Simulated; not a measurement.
## What Ga → Ru does to GaAs

The parent structure is GaAs in the zinc blende structure (space group F-43m, No. 216; a = 5.746 Å).

The change: full substitution Ga → Ru, then cell and atoms are relaxed.

All numbers come from PBE, PAW, 420 eV (spin-orbit coupling left out), earlier PAW set. Γ-centred 15×15×15 mesh, Fermi–Dirac width 0.05 eV, for the changed cell.

| quantity | base | changed | shift |
|---|---|---|---|
| volume per atom | 23.71 Å³ | 20.47 Å³ | -3.24 Å³ |
| density | 5.06 g/cm³ | 7.14 g/cm³ | +2.073 g/cm³ |
| lattice parameter a | 5.746 Å | 5.471 Å | -0.275 Å |
| shortest interatomic distance | 2.488 Å | 2.369 Å | -0.119 Å |
| band gap | 0.16 eV | zero | – |

Final structure:

```yaml
crystal:
  lattice:
    - [0.00000, 2.73563, 2.73563]
    - [2.73563, 0.00000, 2.73563]
    - [2.73563, 2.73563, 0.00000]
  atoms:
    - { symbol: As, position: [0.75000, 0.75000, 0.75000] }
    - { symbol: Ru, position: [0.00000, 0.00000, 0.00000] }
```

Stability against distortions was not tested. As relaxed here, RuAs is a hypothetical phase, not in the database extracts checked. All final runs are without spin polarisation. An odd electron count without spin: RuAs. The zero or small gap of GaAs can change with the level of theory.
